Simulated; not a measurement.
Functionals compared on the (110) surface of polar orthorhombic HfO2 (a metastable polymorph) in its 1x1 cell (cut with top plane 3 O, bottom plane 3 O), outermost plane spacing 0.15 Å in the ideal cut, in the program (plane waves, PAW). The structure was relaxed with PBE; the other rows are single points on it, each with its references at the same level. Cutoff 420 eV (500 eV for r2SCAN). Ionisation potential less electron affinity is the bulk band gap; PBE's edges come from a band calculation, the others move with the bulk's levels on the slab's mesh.

Slab: 48 atoms, Hf16O32, 13.2 Å thick at the start; k 5x4x1, smearing 0.025 eV, dipole-corrected; all atoms relaxed; symmetry of the start imposed; no spin, no spin-orbit, no U. These notes are the PBE run's.

```tsv
functional	surface energy (J/m²)	ionisation potential (eV)	electron affinity (eV)	rough cost of the single point
PBE	1.45	6.01	1.65	–
LDA	1.77	6.39	2.21	around 21 core-minutes (rough)
PBEsol	1.60	6.06	1.80	around 19 core-minutes (rough)
RPBE	1.26	5.85	1.40	about 20 core-minutes (a rough figure)
r2SCAN	1.74	6.31	1.44	around 30 core-minutes (rough)
```

The program is an electronic-structure code.
